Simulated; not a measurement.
Take HgSe in the zinc blende structure (space group F-43m, No. 216; a = 6.260 Å) as the base. Axes: x, y, z lie along the cube axes.

The values are results of PBE, no SOC, not measurements.

For the base:

* **Pressure**: 0.0 GPa

The change: uniaxial strain ε_zz = −0.50 %, all other strain components held at zero, atoms relaxed at fixed cell.

What does the calculation give for the pressure after the change?

The pressure (mean of the normal stresses, compression positive) goes from zero to 0.2 GPa.

How does this affect the valley order?

The valley order (the lowest conduction-band minima on the path, energy above the VBM, named in the base's zone) amounts to Γ 0.01 eV; L along [1-11] 1.11 eV.

Spin-orbit coupling, missing from the scalar runs, can matter with Hg. Stability against distortions was not tested. The final runs are not spin-polarised. Gaps under 0.05 eV, about the width of the smearing, are given as zero.
